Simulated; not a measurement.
# fcc Ni, ferromagnetic (1 1 1) on zinc-blende BN (1 1 1) (film strained to the substrate, faces as cut; started ferromagnetic)

A periodic stack without vacuum, fcc Ni, ferromagnetic (1 1 1) on zinc-blende BN (1 1 1) (film strained to the substrate, faces as cut; started ferromagnetic): substrate slab B7N7, film Ni5, surface cells [[0, -1], [1, -1]] and [[0, -1], [1, -1]], film strained by +3.0 and +3.0 %, faces B/N and Ni/Ni as cut (like faces can put a slab off its formula).

The start was prepared with a machine-learned potential, and the result is one local minimum, with the in-plane cell held and forces under 0.04 eV/Å; the film can end far from its bulk form.

Calculation: PBE (plane waves to 420 eV, PAW). Spin–orbit coupling is left out; PBE gaps are too small against experiment. Its k-point mesh 14×14×1, Fermi–Dirac width 0.05 eV.

| Quantity | Value |
|---|---|
| interface area | 5.7 Å² |
| period | 25.04 Å |
| gaps between the outermost planes at the two interfaces | 1.92 and 2.08 Å |
| B–Ni contacts across the interfaces within 1.22 times the sum of covalent radii | 1, mean 2.08 Å |
| N–Ni contacts across the interfaces within 1.22 times the sum of covalent radii | 1, mean 1.92 Å |

```
CELL_PARAMETERS angstrom
      2.56167    -0.00042    -0.09177
      1.28029     2.21938    -0.07240
     -0.35572    -0.48117    25.07734
ATOMIC_POSITIONS crystal
  B  0.65203 0.98973 0.04061
  B  0.01177 0.35258 0.12415
  B  0.37148 0.71536 0.20779
  B  0.73118 0.07813 0.29150
  B  0.09084 0.44090 0.37521
  B  0.45047 0.80371 0.45900
  B  0.81036 0.16679 0.54361
  N  0.99153 0.33001 0.06028
  N  0.35156 0.69300 0.14451
  N  0.71126 0.05583 0.22824
  N  0.07093 0.41862 0.31195
  N  0.43055 0.78140 0.39564
  N  0.79014 0.14417 0.47930
  N  0.14951 0.50660 0.56215
  Ni 0.17221 0.53330 0.63874
  Ni 0.53054 0.89446 0.71837
  Ni 0.88898 0.25549 0.79779
  Ni 0.24810 0.61591 0.87723
  Ni 0.60935 0.97539 0.95758
```
Starting moments (μB, in the order of the record's atoms B B B B B B B N N N N N N N Ni Ni Ni Ni Ni): 0.0 0.0 0.0 0.0 0.0 0.0 0.0 0.0 0.0 0.0 0.0 0.0 0.0 0.0 0.7 0.7 0.7 0.7 0.7.
